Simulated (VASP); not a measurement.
K: energy against strain

K (bcc, Im-3m, 73.599 Å³/atom and stress up to 0.01 GPa in the relaxed cell, cube axes along x, y and z) under an equal strain ε along x and y, with z held. PBE in VASP (plane waves, PAW), 480 eV, 12×12×12 Γ-centred mesh, Methfessel-Paxton smearing 0.10 eV.

Here s stands for strain and y for E less E0.

| strain (%) | E less E0 (meV/atom) |
|---|---|
| -3.00 | ? |
| -1.50 | 0.86 |
| -1.00 | 0.41 |
| -0.50 | 0.13 |
| 0.00 | 0.00 |
| 0.50 | 0.02 |
| 1.00 | 0.20 |
| 1.50 | 0.51 |

Fit y of the 7 rows that show it with a parabola. Least squares gives y = 0.000 - 0.1129·s + 0.3048·s². Residuals (row less fit): 0.005, -0.008, -0.003, 0.000, 0.000, 0.008, -0.006; standard error 0.007 (degrees of freedom: 4). Twice the quadratic coefficient over the volume, 2 × 0.3048 meV × 10⁴ × 0.1602 / 73.599 Å³, is the elastic constants 2(C11 + C12) = about 13 GPa.

Problem. Estimate the missing y (s = -3.00); what did the run itself give?

Solution. y = 0.000 - 0.1129 × (-3.0) + 0.3048 × (-3.0)² = 3.082 meV/atom. The calculation gives 3.31 meV/atom, 0.228 meV/atom above the prediction (6.9 % of the range of y in the table). The row lies outside the fitted rows, so this is an extrapolation. From the scatter of the fitted rows alone, a prediction at this place has a standard error of 0.027 meV/atom, so the miss is 8.4 times that.

A polynomial of degree 3 through the 12 other runs of the series gives 3.27 there, so most of the miss is curvature that the fit leaves out. In a metal these values are sensitive to mesh and smearing; energies are taken to zero smearing, stresses follow the free energy. Rows are the converged runs of the series near zero and its far end, less any whose ions stayed unrelaxed beside relaxed ones; series whose fitted rows scatter by over a few per cent of the range, as at a crossing or softening among them, aren't shown in this form. Most that stay on the fit to the last digits aren't either.
